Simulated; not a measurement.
**Point defect Ga on the In site (Ga_In) in bixbyite In2O3**

Level of theory: PBE, PAW (plane waves to 420 eV). The supercell holds 80 host sites (1×1×1 repeats of a cell of 80 atoms), with a 2×2×2 Γ-centred k-point sampling for the final energies. Site at the start: the 8b In site (site symmetry C3i). Energies of charged states are corrected for periodic images (point charge plus alignment at distant sites). Dielectric constants: PBE linear response of the host. Host gap at this level: 0.94 eV. A cell of this size leaves errors of a few tenths of an eV. Levels are measured in PBE's own, too narrow, gap. Spin–orbit coupling is left out. Each state is the lowest found from its start.

Formation energies E_f are given with the Fermi level at the valence-band maximum. Chemical conditions: In-rich (Δμ(In) = 0.00 eV, Δμ(Ga) = -0.67 eV, bounded by beta Ga2O3; only phases computed here count, gases as isolated molecules at 0 K); O-rich (Δμ(In) = -3.89 eV, Δμ(Ga) = -4.56 eV, bounded by beta Ga2O3; only phases computed here count, gases as isolated molecules at 0 K). Reference phases: Ga: alpha gallium, In: tetragonal indium.

Charges with a result: +1, 0, −1. Others weren't obtained, and one of them could lie lower, also by skipping a charge.

| charge | moment (μB) | point group | largest move off a lattice site (Å) | image correction with alignment (eV) | E_f, In-rich (eV) | E_f, O-rich (eV) |
|---|---|---|---|---|---|---|
| +1* | fractional | – | 0.15 | – | – | – |
| 0 | not spin-polarised | C3i | 0.15 | 0.00 | 0.40 | 0.40 |
| −1* | quenched | – | 0.15 | – | – | – |

* At this level the carrier isn't localised at the defect: at charge +1 holes occupy the valence band; at charge −1 electrons occupy the conduction band. Such a state is shallow or no state of the defect, and this cell gives it no level.

Point groups are those of the whole cell at tolerances of 0.03 and 0.1 Å ("near" where only the looser one holds); none is given for unsettled states.

Starting moments that weren't kept: charge −1 began with 1 μB and ended with 0.0.

Flagged in the runs: a host whose relaxation on this sampling wasn't shown to rest, host ions not shown at rest.

All states together cost roughly 2.1 core-hours.
